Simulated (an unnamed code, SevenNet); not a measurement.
For SrZrN₂ (R-3m, No. 166; start mp-9382), the machine-learned potential SevenNet-0 (trained on PBE and PBE+U data) gives:

| Property | Value |
|---|---|
| lattice constant a | 3.397 Å |
| lattice parameter c | 17.854 Å |

**Question.** What does PBEsol (PAW; the unnamed code) give for the same quantities?

**Answer.** 
- lattice constant a: 3.347 Å (decreases by 1.5 %)
- lattice parameter c: 17.611 Å (decreases by 1.4 %)

Changes are worked out from the printed values.

Unless a cell is named, each level is at its own relaxed cell (SevenNet-0 14.87, PBEsol 14.23 Å³/atom).

Caveats: the relaxation could not lower the start's symmetry, so the cell can be a saddle point above a distorted one (SevenNet-0, PBEsol). The unnamed code's density-functional and Hartree–Fock values are scalar-relativistic unless marked +SOC, with PAW data made under PBE.

A start named mp-… is a Materials Project structure, which can be a computed phase never made.
